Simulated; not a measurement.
The starting structures come from a database of crystals and need not be the phases stable at ambient conditions.

Inside the gap of an insulator the Bloch states are evanescent, with a wavenumber k + iκ along the transport direction.

Input:

```xyz
20
Lattice="5.2613 -0.0031 0.0000 0.0053 6.2502 0.0000 0.0000 0.0000 8.6435" Properties=species:S:1:pos:R:3 pbc="T T T"
Pb     3.9500     4.7093     3.6076
Pb     1.3166     1.5378     5.0359
Pb     1.3193     4.6629     7.9294
Pb     3.9473     1.5842     0.7142
C      3.9508     5.7144     6.5769
C      1.3158     0.5327     2.0667
C      1.3185     3.6579     2.2551
C      3.9481     2.5893     6.3884
O      3.9508     5.6584     7.8732
O      1.3158     0.5887     0.7703
O      1.3185     3.7139     3.5515
O      3.9481     2.5333     5.0920
O      2.8278     5.6991     5.9262
O      2.4388     0.5480     2.7173
O      2.4414     3.6731     1.6045
O      2.8252     2.5740     7.0391
O      5.0736     5.6981     5.9261
O      0.1930     0.5490     2.7175
O      0.1957     3.6741     1.6043
O      5.0710     2.5730     7.0392
```

Space group of this cell: P2_1/c. The cell was relaxed by PBE-D3(BJ); by PBEsol its mean pressure is -4.2 GPa.

Transport runs along the normal of the first two printed cell vectors.

The gap is the functional's own, uncorrected, and κ follows it; spin-orbit coupling is left out. Mid-gap values are interpolated between the computed energies.

Compute, with PBEsol, the band gap and the smallest decay constant κ at mid-gap.

Gap 3.19 eV on a 6×6×4 mesh; κ = 0.369 1/Å, at the zone centre.
